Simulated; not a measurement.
**Effect of biaxial strain −3.70 %, plane normal [001], relaxed out of plane on Al4W**

Start from Al$_{4}$W (space group Cm, No. 8; a cell from a computed database, its experimental status unchecked).

```yaml
crystal:
  lattice:
    - [2.62146, -8.84283, 0.00000]
    - [2.62146, 8.84283, 0.00000]
    - [-0.89790, 0.00000, 5.12413]
  atoms:
    - { symbol: Al, position: [0.14588, 0.14588, 0.51288] }
    - { symbol: Al, position: [0.50423, 0.50423, 0.15208] }
    - { symbol: Al, position: [0.58064, 0.73475, 0.68879] }
    - { symbol: Al, position: [0.73475, 0.58064, 0.68879] }
    - { symbol: Al, position: [0.69688, 0.93347, 0.21655] }
    - { symbol: Al, position: [0.93347, 0.69688, 0.21655] }
    - { symbol: Al, position: [0.05556, 0.30345, 0.80689] }
    - { symbol: Al, position: [0.30345, 0.05556, 0.80689] }
    - { symbol: Al, position: [0.45208, 0.92161, 0.58075] }
    - { symbol: Al, position: [0.92161, 0.45208, 0.58075] }
    - { symbol: Al, position: [0.77281, 0.27336, 0.07111] }
    - { symbol: Al, position: [0.27336, 0.77281, 0.07111] }
    - { symbol: W, position: [0.99145, 0.99145, 0.99367] }
    - { symbol: W, position: [0.19261, 0.46592, 0.32971] }
    - { symbol: W, position: [0.46592, 0.19261, 0.32971] }
```

Cartesian axes are those of the cell as printed.

Now apply this change: compressive biaxial strain of 3.70 % in the plane normal to [001], as in epitaxy on a mismatched substrate; the out-of-plane cell vector and the atoms relax.

All numbers come from PBEsol/PAW, spin-orbit coupling left out. k-mesh 8×8×8 (Γ-centred); smearing 0.05 eV (Fermi–Dirac).

The volume per atom falls by 0.893 Å³, from 15.84 Å³ to 14.94 Å³ and the space group is still Cm (No. 8). The energy rises by 45 meV/atom and the pressure (mean of the normal stresses, compression positive) goes from zero to 8.8 GPa. The band gap stays zero and the out-of-plane strain amounts to +1.75 % (rough).

Without a gap, meshes like the base's 8×8×8 leave anisotropic stresses uncertain by several tenths of a GPa, and small strain energies with them. Stability against distortions was not tested. The final runs are not spin-polarised.
